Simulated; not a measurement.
The parent structure is Cu in the fcc (Cu type) structure (space group Fm-3m, No. 225; relaxed with 0.1 eV smearing).

```yaml
crystal:
  lattice:
    - [0.00000, 1.81494, 1.81494]
    - [1.81494, 0.00000, 1.81494]
    - [1.81494, 1.81494, 0.00000]
  atoms:
    - { symbol: Cu, position: [0.00000, 0.00000, 0.00000] }
```

Cartesian axes are those of the cell as printed.

The values are results of PBE, no SOC, not measurements.

Modification: compressive biaxial strain of 1.25 % in the plane normal to [111], as in epitaxy on a mismatched substrate; the out-of-plane cell vector and the atoms relax.

Q: How does this affect the in-plane stress?

A: The mean in-plane stress (compression positive) is +3.7 GPa.

Q: What happens to the energy relative to the base?

A: The energy grows by 3.3 meV/atom.

Q: Predict the new out-of-plane strain.

A: The out-of-plane strain amounts to +0.90 %.

Stability against distortions was not tested. The final runs are not spin-polarised.
